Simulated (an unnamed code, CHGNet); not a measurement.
**Rock-salt CsH: equilibrium lattice constant a by level of theory**

No measured value is used here.

| level (code) | value (Å) |
|---|---|
| CHGNet-r²SCAN (CHGNet) | 6.200 |
| LDA (unnamed code) | 6.097 |
| PBE (unnamed code) | ? |
| PBE-D3(BJ) (unnamed code) | 6.318 |
| r²SCAN (unnamed code) | 6.383 |
| r²SCAN+rVV10 (unnamed code) | ? |
| HSE06 (unnamed code) | 6.405 |

**Question.** What belongs in the gaps?

**Answer.** 
- PBE (unnamed code), value (Å): 6.434
- r²SCAN+rVV10 (unnamed code), value (Å): 6.286

K meshes differ between the levels. The unnamed code's density-functional and Hartree–Fock values are scalar-relativistic unless marked +SOC, with PAW data made under PBE.

Machine-learned potentials (CHGNet-r²SCAN) are trained on DFT data, which may include these solids.
